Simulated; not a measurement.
Levels about the gap of amorphous alumina (Al$_{32}$O$_{48}$) (80 atoms in a cell of 936 Å³, 2.89 g/cm³; zone centre alone, so wide bands show as single levels with stretches between that a denser mesh fills), at the geometry that PBE relaxed, where it gives 0.1 GPa on a denser mesh. The participation number counts the atoms over which a state spreads; weights are charges in smoothed Voronoi cells. The levels come from a single point, so bond lengths are those of that geometry. Method of the levels: PBE, scalar-relativistic without spin-orbit coupling. Sampling: the zone centre alone; Fermi-Dirac width 0.02 eV; no spin polarisation. At PBE the levels at the filled edge of the gap are localised (band-tail or defect states), and the nearest spread-out levels lie 4.1 eV apart at the zone centre.

Preparation: random packing, a CHGNet melt and quench, and a DFT relaxation. O atoms were pushed apart under 1.9 Å during the dynamics, to hinder bonds among them. The hot cell started wider than the set density and was brought back towards it in steps. It is the lowest in DFT energy of 2 quenches. It is a model cell: composition and starting density were chosen by hand, and all elements were melted together. No dispersion term was used. A short ab initio anneal came between quench and relaxation. Its density started from a set value of 2.90 and ended at 2.89 g/cm³. The quench (nominally 280 K/ps over its main leg) was far faster than any real one, so the model tends to hold more defects than a real film. One small periodic cell is one sample of the glass; other quenches scatter about these values. The volume was free in the relaxation, at fixed shape. Stress components on the final sampling reach 1.2 GPa.

```tsv
E - E(highest filled), eV	filling	participation number	largest on	weight O	weight Al
-0.82	filled	11.8	O, 3 neighbours	0.95	0.05
-0.72	filled	6.3	O, 3 neighbours	0.95	0.05
-0.68	filled	6.1	O, 3 neighbours	0.95	0.05
-0.62	filled	5.0	O, 3 neighbours	0.95	0.05
-0.38	filled	3.7	O, 3 neighbours	0.95	0.05
-0.22	filled	2.3	O, 2 neighbours	0.94	0.06
0.00	filled	2.1	O, 2 neighbours	0.94	0.06
3.16	empty	69.6	Al, 4 neighbours	0.60	0.40
4.92	empty	30.4	Al, 4 neighbours	0.58	0.42
5.19	empty	37.1	O, 3 neighbours	0.60	0.40
5.36	empty	38.5	Al, 5 neighbours	0.62	0.38
5.52	empty	36.4	O, 3 neighbours	0.63	0.37
5.60	empty	40.2	O, 3 neighbours	0.64	0.36
5.74	empty	46.5	Al, 5 neighbours	0.61	0.39
```

Most localised among these is the filled level at +0.00 eV, on a O atom, which has 2 neighbours (Al 1.69 Å, Al 1.72 Å).
